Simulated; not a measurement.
# ZrSe2, response to strain

The reference is ZrSe₂ in the CdI2 type structure (space group P-3m1, No. 164; a = 3.7351 Å, c = 6.0315 Å; layered, stacked along the Cartesian z axis). Axes: x lies along a and z along c of the hexagonal cell.

Strains are applied to the cell and any free atomic positions relax; under biaxial strain the out-of-plane vector relaxes too.

The values are results of plane-wave PAW DFT at the PBE-D3(BJ) level (unnamed code 420 eV), scalar-relativistic without spin-orbit coupling, not measurements.

Notes on the quantities. energy relative to the base: free energy F; pressure: mean of the normal stresses, compression positive.

| case | energy relative to the base | volume per atom | pressure |
|---|---|---|---|
| base | 0 meV/atom | 24.29 Å³ | 0.0 GPa |
| biaxial strain −2.46 %, plane normal [001], relaxed out of plane | – | 23.33 Å³ | 2.2 GPa |
| biaxial strain +1.08 %, plane normal [001], relaxed out of plane | – | 24.72 Å³ | -0.9 GPa |
| isotropic strain −3.02 % | +27 meV/atom | 22.16 Å³ | 4.4 GPa |
| isotropic strain +0.15 % | +0.1 meV/atom | 24.40 Å³ | -0.2 GPa |
| uniaxial strain ε_yy = −1.66 % | +2.4 meV/atom | 23.89 Å³ | 0.8 GPa |
| tensor shear ε_xy = −0.30 % | +0.1 meV/atom | 24.29 Å³ | 0.0 GPa |
| tensor shear ε_xy = +1.51 % | ___ | 24.29 Å³ | 0.0 GPa |
| tensor shear ε_xy = −1.34 % | +2.4 meV/atom | 24.29 Å³ | 0.0 GPa |
| tensor shear ε_xz = +0.35 % | +0.1 meV/atom | 24.29 Å³ | 0.0 GPa |

Question: Complete the table.

Answer: 
- tensor shear ε_xy = +1.51 %, energy relative to the base: +3.1 meV/atom

Whether these cells are dynamically stable was not tested. The final runs are not spin-polarised.
